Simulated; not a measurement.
Start from Ir in the fcc (Cu type) structure (space group Fm-3m, No. 225; a = 3.8713 Å; relaxed with 0.1 eV smearing). Axes: x, y, z lie along the cube axes.

(Cell as relaxed with PBE.)

Levels (PAW, earlier PAW set): PBE (420 eV, no spin-orbit coupling); PBEsol (420 eV, scalar-relativistic without spin-orbit coupling).

Each level relaxes its own structure.

```tsv
base	PBE	PBEsol
volume per atom	14.50 Å³	14.06 Å³
lattice parameter a	387.1 pm	383.1 pm
band gap	zero	zero
```

One thing is altered: biaxial strain −3.74 %, plane normal [001], relaxed out of plane (Cartesian); in-plane vectors clamped, the third vector and the atoms free.

```json
[
 {"quantity": "pressure (mean of the normal stresses, compression positive)", "PBE": "19.0 GPa", "PBEsol": "(withheld)"},
 {"quantity": "energy relative to the base (free energy F)", "PBE": "+90 meV/atom", "PBEsol": "(withheld)"},
 {"quantity": "out-of-plane strain", "PBE": "+3.11 %", "PBEsol": "(withheld)"}
]
```

Q: Predict the PBEsol column.

A: 
- pressure (mean of the normal stresses, compression positive), PBEsol: 20.8 GPa
- energy relative to the base (free energy F), PBEsol: +96 meV/atom
- out-of-plane strain, PBEsol: +3.16 %

PBE's pressure lies 1.8 GPa below PBEsol's; PBE's energy relative to the base lies 5.8 meV/atom below PBEsol's; PBE's out-of-plane strain lies 0.05 % below PBEsol's. Neither level is exact; PBEsol is the comparison here, not a measurement.

Stability against distortions was not tested. The final runs are not spin-polarised.
